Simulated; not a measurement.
## Unnamed-code run on YMg6Cr (Amm2, 8 atoms in the cell): self-consistent single point

Method: PBEsol, PAW files made with PBE (plane waves; the unnamed code).

Input:

Unnamed-code input:
```yaml
crystal:
  lattice:
    - [4.99733000, 0.00000000, 0.00000000]
    - [0.00000000, 3.19746500, 5.54989400]
    - [0.00000000, -3.19746500, 5.54989400]
  atoms:
    - { symbol: Y, position: [0.00000000, 0.82591000, 0.82591000] }
    - { symbol: Mg, position: [0.00000000, 0.34061000, 0.82057000] }
    - { symbol: Mg, position: [0.00000000, 0.82057000, 0.34061000] }
    - { symbol: Mg, position: [0.00000000, 0.33761000, 0.33761000] }
    - { symbol: Mg, position: [0.50000000, 0.17674000, 0.66640000] }
    - { symbol: Mg, position: [0.50000000, 0.66640000, 0.17674000] }
    - { symbol: Mg, position: [0.50000000, 0.16681000, 0.16681000] }
    - { symbol: Cr, position: [0.50000000, 0.66534000, 0.66534000], spin: 3.0 }
basis:
  ecutwfc: 420.0
kpoints:
  mp_grid: { grid: [4, 3, 3] }
hamiltonian:
  xc: pbesol
  pseudopotentials: { paw: { folder: ./paw }, kind: paw }
magnetization:
  spin_polarized: true
scf:
  occupations: { method: gaussian, width: 0.272 }
output:
  forces: true
  eigenvalues: true
  stress: true
```

Output, abridged:

```
WARN dft: RAYON_NUM_THREADS=1 ignored (pool sized by the plan → 1); use --threads N
Pseudopotentials: kind: paw
Pseudopotential: Y, paw, valence charge 11
Pseudopotential: Mg, paw, valence charge 10
Pseudopotential: Cr, paw, valence charge 14
Crystal: 8 atoms, lattice volume = 177.361 Å³
Basis set: ecut = 420 eV, 3489 PW (Γ), exchange–correlation on 72×90×90 points (8 copies of the dense FFT grid, shifted against one another)
Bands: 53, of which v1, the nominal top of the filled ones, is band 43 counted from 1 (42 counted from 0)
Symmetry: 4 space group operations
Space group: Amm2 (ITA 38), of the structure as read, at distance tolerance 5.6e-5 Å
Magnetic group: BNS 38.187 (UNI 285), of the structure as read, at distance tolerance 5.6e-5 Å
k-points: 12 of 36 (time reversal used)
PAW frozen core: Y, regenerated for the run's functional, and the local potential with it
PAW frozen core: Mg, regenerated for the run's functional, and the local potential with it
PAW frozen core: Cr, regenerated for the run's functional, and the local potential with it
Initial density: superposition of atomic densities (chi_scale 0.1, normalization cell)
Starting moments: Σ|m| = 3 μB on 1 of 8 sites
Initial wavefunctions: pseudopotential atomic-orbital guess
Eigensolver: davidson
Functional: x = pbesol(κ = 0.804, μ = 0.12345679012345678), c = pbesol(β = 0.046)
SCF iter   1: F=—  HF=-18615.717261 eV  |F-HF|=—  |Δ(HF+E_count)|=         —  Δρ=2.95e-2 (↑2.13e-2 ↓2.95e-2)  dr2=7.41e0  dr2_m=7.94e-2  M=3.473 μB ∫|m|=3.895 μB  β_m=0.30  ethr=3.10e-3  ⟨swp⟩=6.2  Hψ=5065  notcnv=0
Mixer restart at iter 1: flushing history
all-band conjugate gradients solve this SCF's bands
preconditioner: auto → Kerker (q_TF=auto, 2.414 Å⁻¹)
spin=Collinear: Kerker preconditioning applied to the charge; magnetization (m = ρ↑ − ρ↓) channel mixes plain (no charge-response kernel on spin).
SCF iter   2: F=—  HF=-18615.646773 eV  |F-HF|=—  |Δ(HF+E_count)|=   7.05e-2  Δρ=2.25e-2 (↑1.47e-2 ↓2.25e-2)  dr2=2.18e0  dr2_m=4.15e-1  M=3.799 μB ∫|m|=4.269 μB  β_m=0.41  ethr=3.10e-3  ⟨swp⟩=2.4  Hψ=2324  notcnv=0  defer=39
SCF iter   3: F=—  HF=-18615.377709 eV  |F-HF|=—  |Δ(HF+E_count)|=   2.69e-1  Δρ=1.24e-2 (↑1.18e-2 ↓1.24e-2)  dr2=6.48e-1  dr2_m=1.87e-1  M=3.920 μB ∫|m|=4.468 μB  β_m=0.60  ethr=2.57e-3  ⟨swp⟩=1.7  Hψ=1390  notcnv=0  defer=39
SCF iter   4: F=—  HF=-18615.218977 eV  |F-HF|=—  |Δ(HF+E_count)|=   1.59e-1  Δρ=2.89e-3 (↑2.89e-3 ↓1.53e-3)  dr2=5.40e-2  dr2_m=2.88e-3  M=4.002 μB ∫|m|=4.648 μB  β_m=0.81  ethr=7.62e-4  ⟨swp⟩=2.0  Hψ=1704  notcnv=0  defer=38
SCF iter   5: F=—  HF=-18615.206821 eV  |F-HF|=—  |Δ(HF+E_count)|=   1.22e-2  Δρ=1.33e-3 (↑1.33e-3 ↓4.44e-4)  dr2=3.55e-3  dr2_m=6.66e-4  M=3.990 μB ∫|m|=4.648 μB  β_m=0.89  ethr=6.35e-5  ⟨swp⟩=2.0  Hψ=1618  notcnv=0  defer=34
SCF iter   6: F=—  HF=-18615.207466 eV  |F-HF|=—  |Δ(HF+E_count)|=   6.45e-4  Δρ=9.22e-4 (↑9.22e-4 ↓1.42e-4)  dr2=2.18e-3  dr2_m=2.90e-4  M=3.993 μB ∫|m|=4.649 μB  β_m=0.94  ethr=4.18e-6  ⟨swp⟩=2.0  Hψ=1593  notcnv=0  defer=34
SCF iter   7: F=—  HF=-18615.207580 eV  |F-HF|=—  |Δ(HF+E_count)|=   1.15e-4  Δρ=1.30e-4 (↑1.30e-4 ↓4.82e-5)  dr2=6.05e-5  dr2_m=7.97e-6  M=3.998 μB ∫|m|=4.652 μB  β_m=0.97  ethr=2.57e-6  ⟨swp⟩=2.0  Hψ=1800  notcnv=0  defer=34
SCF iter   8: F=—  HF=-18615.207565 eV  |F-HF|=—  |Δ(HF+E_count)|=   1.52e-5  Δρ=6.13e-5 (↑6.13e-5 ↓3.26e-5)  dr2=2.11e-5  dr2_m=4.66e-7  M=3.998 μB ∫|m|=4.652 μB  β_m=0.99  ethr=7.12e-8  ⟨swp⟩=2.2  Hψ=1727  notcnv=0  defer=34
SCF iter   9: F=—  HF=-18615.207569 eV  |F-HF|=—  |Δ(HF+E_count)|=   3.73e-6  Δρ=3.40e-5 (↑3.40e-5 ↓1.21e-5)  dr2=5.86e-6  dr2_m=2.22e-7  M=3.998 μB ∫|m|=4.652 μB  β_m=0.99  ethr=2.48e-8  ⟨swp⟩=2.0  Hψ=1400  notcnv=0  defer=34
SCF iter  10: F=—  HF=-18615.207569 eV  |F-HF|=—  |Δ(HF+E_count)|=  1.24e-10  Δρ=2.13e-6 (↑2.13e-6 ↓1.41e-6)  dr2=2.89e-8  dr2_m=8.91e-10  M=3.998 μB ∫|m|=4.651 μB  β_m=0.94  ethr=6.89e-9  ⟨swp⟩=2.0  Hψ=1458  notcnv=0  defer=34
SCF iter  11: F=-18615.207569 eV  HF=-18615.207569 eV  |F-HF|=9.88e-9  |Δ(HF+E_count)|=   7.71e-9  Δρ=8.03e-7 (↑8.03e-7 ↓6.97e-7)  dr2=1.13e-8  dr2_m=5.91e-11  M=3.998 μB ∫|m|=4.651 μB  ethr=3.40e-11  ⟨swp⟩=8.7  Hψ=4720  notcnv=0
SCF 1 converged in 11 iterations: F = -18615.207569 eV  dr2 = 1.13e-8
SCF converged after 11 iterations
Magnetization: 3.9978 μB (44.4989 up, 40.5011 down)
Absolute magnetization: 4.6516 μB (∫|ρ↑−ρ↓|, with the PAW one-centre terms)
Spin contamination: 0.5133 ħ² per cell (⟨S²⟩ above its minimum at these occupations)
Per-site moments (μB) at R_I (Å): [(0.009955224871436146, 1.2660387056698295), (-0.013557969588937187, 1.2619955590152276), (-0.013557969588937053, 1.2619955590152276), (0.0064311657877554945, 1.2756298470483696), (-0.017609998913410387, [...]
Free energy (F): -18615.207569 eV
Harris-Foulkes:  -18615.207569 eV  (|F-HF|=9.88e-9)
Internal energy: -18615.020704 eV  (E = F + TS)
E sigma→0 (E₀):  -18615.114136 eV
Entropy (-TS):   -0.186865 eV (-23.358 meV/atom)
Fermi energy:    7.265625 eV
--- Per-component energies (eV) ---
  E_band       = -2469.712153
  E_kinetic    = 1033.762932
  E_local      = -12459.638692  (includes V_loc(G=0)·N_el)
  E_nonlocal   = 1255.591884
  E_hartree    = 4411.008326
  E_xc         = -444.938798
  E_vxc        = -549.695063  (∫ρ·V_xc dr)
  E_paw        = -5699.593324  (= ΣΔE_a)
  E_vpaw       = -571.753401  (= ΣTr[D̂ρ^β])
  E_aug_tail   = -0.000036  (compensation charges beyond the density's cutoff)
  E_ewald      = -6711.874943
  E_core_change = 0.661947  (= ΣΔE_core)
  E_smearing   = -0.186865  (= −TS)
  E_closure    = 0.000000  (closes the sum)
  Σ components = -18615.207569   (vs F -18615.207569, Δ=0.00e0)
--- Forces (eV/Å), atoms counted from 1 ---
  atom   1  Y      0.00000000     0.00000000    -0.12849110
  atom   2  Mg    -0.00000000     0.00532661     0.01375953
  atom   3  Mg    -0.00000000    -0.00532661     0.01375953
  atom   4  Mg     0.00000000     0.00000000    -0.04181336
  atom   5  Mg     0.00000000    -0.06113017     0.01459194
  atom   6  Mg     0.00000000     0.06113017     0.01459194
  atom   7  Mg     0.00000000     0.00000000     0.01150417
  atom   8  Cr     0.00000000     0.00000000     0.10211654
  max |Σ_I F_I| component: 1.92e-5 eV/Å
--- Stress (GPa, compression-positive) ---
        1.106053       0.000000       0.000000
        0.000000       0.482020       0.000000
        0.000000       0.000000       0.661047
  P = ⅓ Tr σ = 0.7497 GPa (7.497 kbar)
  The stress holds the Pulay correction. Without it, at fixed plane waves, as pw.x and ABINIT print it: P = 0.7423 GPa
--- Band table (eV; the first three rows and the last of 24) ---
  k-point 0 ↑: bands = ["-68.5024", "-68.0451", "-68.0440", "-68.0297", "-67.8937", "-67.8925", "-65.1627", "-36.6537", "-36.6516", "-36.6251", "-35.4561", "-35.4507", "-35.4226", "-35.0641", "-35.0075", "-34.9967", "-34.9964", "-34.9873", [...]
  k-point 1 ↑: bands = ["-68.5024", "-68.0449", "-68.0442", "-68.0297", "-67.8935", "-67.8927", "-65.1627", "-36.6537", "-36.6516", "-36.6250", "-35.4561", "-35.4507", "-35.4227", "-35.0670", "-35.0053", "-34.9989", "-34.9964", "-34.9878", [...]
  k-point 2 ↑: bands = ["-68.5024", "-68.0451", "-68.0440", "-68.0297", "-67.8937", "-67.8925", "-65.1627", "-36.6537", "-36.6515", "-36.6250", "-35.4560", "-35.4507", "-35.4226", "-35.0662", "-35.0076", "-34.9967", "-34.9965", "-34.9873", [...]
  k-point 11 ↓: bands = ["-68.5080", "-68.0502", "-68.0496", "-68.0272", "-67.8983", "-67.8975", "-61.6203", "-35.4628", "-35.4584", "-35.4281", "-35.0699", "-35.0137", "-35.0049", "-34.9972", "-34.9881", "-34.9811", "-34.9805", "-34.9778", [...]
```

The run converged in 11 iterations.

The starting cell comes from a database of computed structures (which also holds hypothetical and non-ambient phases and stackings), without a prior relaxation at this level. Its lattice was rescaled by a random factor within 2.5 % of one. With one magnetic atom in the cell only a parallel order is possible. The unnamed code's pressure includes its estimate of the finite-basis (Pulay) stress.
